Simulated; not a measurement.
The complex Al vacancy + Si on the Al site in fcc Al (the Al site; Al 2.86 Å away) and its isolated parts, neutral cells.

Level of theory: PBE, PAW (plane waves to 420 eV). Set-up: 108-site cell; 4×4×4 shifted k-points; energies good to tenths of an eV; the relaxation kept the symmetry of the starting site.

| defect | charge | E_f, elements as references (eV) |
|---|---|---|
| Al vacancy | 0 | 0.58 |
| Si on the Al site | 0 | 0.43 |

Problem. Is the complex bound, by how much, and in which charge state?

Solution. The complex has charge 0 and E_f = 0.94 eV: 0.58 + 0.43 − (0.94) = 0.07 eV, within the error of this cell, so no clear binding.
